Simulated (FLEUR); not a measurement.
Worked example: self-consistent single point of Rb (Im-3m, 1 atom in the cell) in FLEUR.

Method of the run: FLEUR with PBEsol, all-electron FLAPW (FLEUR), scalar-relativistic valence.

```
Rb
1.0
   -2.78262     2.78262     2.78262
    2.78262    -2.78262     2.78262
    2.78262     2.78262    -2.78262
Rb
1
Direct
  0.00000   0.00000   0.00000
```

Reference input (self-consistent single point, DFT, PBE, all-electron FLAPW (FLEUR), scalar-relativistic valence): Kmax = 3.8 1/bohr; GmaxXC = 15.2 1/bohr; xcFunctional = pbe; jspins = 1; l_soc = F; mode = gauss; fermiSmearingEnergy = 0.00999582 Htr; mesh (inpgen div1-3) = 11 11 11; inpgen gamma flag = false; Gmax = 15.2 1/bohr; numbands = 0; maxIterBroyd = 15. This run's input differs from it in these lines:

```diff
@@ -13,2 +13,3 @@
 &comp jspins=1 /
+&exco xctyp='PBEs' /
 &kpt div1=11 div2=11 div3=11 /
@@ -25,3 +26,3 @@
       <coreElectrons ctail="T" frcor="F" kcrel="0" coretail_lmax="0"/>
-      <xcFunctional name="pbe" relativisticCorrections="F"/>
+      <xcFunctional name="PBEs" relativisticCorrections="F"/>
       <magnetism jspins="1"/>
```

The program printed (abridged):

```
 Iteration:     1   Distance:       0.94116670 me/bohr^3
 Iteration:     2   Distance:       0.88498626 me/bohr^3
 Iteration:     3   Distance:       0.24724320 me/bohr^3
 Iteration:     4   Distance:       0.10559648 me/bohr^3
 Iteration:     5   Distance:       0.04839188 me/bohr^3
   [... 2 lines left out ...]
 Iteration:     8   Distance:       0.00113259 me/bohr^3
 Iteration:     9   Distance:       0.00026752 me/bohr^3
 Iteration:    10   Distance:       0.00021243 me/bohr^3
 Iteration:    11   Distance:       0.00000459 me/bohr^3
 Run finished successfully
 Stop message:
   Structural relaxation: Done

[file out, last iteration]
             iter=     12
[...]
          total density-effective poten   -4.8168115219E+03
          total charge density-energy d   -9.8958755527E+01
 Updated energy parameters for spin:           1
[...]
 fermi energy and band-weighting factors:

[...]
FERMIE:
          first approx. to ef    (T=0)  :   0.059540 htr   (energy of the highest occ. eigenvalue)
          number of occ. states  (T=0)  :        252
          first approx. to seigv (T=0)  :  -4.451732 htr
          sum of weights of occ. states :   4.507137
          sum of semicore charge        :   0.000000 e
          fermi energy=   0.05998 har   work function=  -1.63201 ev
          number of valence electrons=   9.00000
     band-weighting factor for spin=    1
   [... lines left out ...]
          total moment                 =     0.00000
 Direct bandgap for spin            1 :    5.1672704058028464E-002  Htr
   [... lines left out ...]
 ---->    (input%tkb*entropy) TS=              0.0000000000 htr
 ---->    free energy=                     -2979.6318392061 htr
      extrapolation for T->0
 ---->    total electron energy=           -2979.6318392061 htr
 ***** TOTAL FORCES ON ATOMS *****
 TOTAL FORCE FOR ATOM TYPE=  1  X=  0.000   Y=  0.000   Z=  0.000
                       FX_TOT= 0.000000 FY_TOT= 0.000000 FZ_TOT= 0.000000
 Structural relaxation: Done
```

The run converged in 11 iterations. FLEUR gives forces in its relaxation mode, with a further iteration, so its stop message speaks of a relaxation. 

The starting cell has typed, rounded lattice constants, without a prior relaxation at this level. Its lattice was rescaled by a random factor within 2.5 % of one. Values depend on the basis (sphere radii, cutoffs, local orbitals), which need not be converged. The log's line on a gap gives a spacing of levels on this mesh, which the program prints for metals too. With Gaussian smearing FLEUR prints TS = 0, so the total labelled as free energy is the internal energy. The printed work function is only the Fermi energy with its sign turned, not that of a surface.

Cost on one core of a shared machine: roughly 70 s.
